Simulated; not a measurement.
Band offset of GaAs/Al0.625Ga0.375As (001) on GaAs by the potential line-up, from a (001) superlattice of 6 double layers of GaAs and 6 of Al0.625Ga0.375As (both in the zinc blende type), in-plane lattice that of GaAs; the cell holds Ga33As48Al15 (the alloy is one fixed pattern in a 16-atom cell, repeated, and so ordered). Offsets are the edge of Al0.625Ga0.375As less that of GaAs.

Methods: PBE (plane waves to 420 eV, PAW); HSE06 (plane waves to 420 eV, PAW). Geometries and values that name no level are of the first. Scalar-relativistic, without spin–orbit coupling; PBE gaps are too small against experiment. Its k-point mesh 4×4×1, Fermi–Dirac width 0.01 eV. HSE06 ran on meshes of its own (5×5×4, 2×2×3); its edges and gaps are taken over the mesh and over extra points off it, mostly where PBE has its edges.

```json
[
 {"quantity (eV)": "valence edge over the bulk's mean potential (HSE06)", "GaAs": "1.198", "Al0.625Ga0.375As": "0.832"},
 {"quantity (eV)": "conduction edge over the same (HSE06)", "GaAs": "2.193", "Al0.625Ga0.375As": "2.774"}
]
```

In the superlattice the mean electrostatic potential energy in Al0.625Ga0.375As lies +0.069 eV against that in GaAs (PBE).

### Question
Work out the offsets and the type of alignment.

### Answer
Valence: 0.832 − (1.198) + (+0.069) = -0.297 eV. Conduction: 2.774 − (2.193) + (+0.069) = +0.650 eV. The junction is type I (straddling).
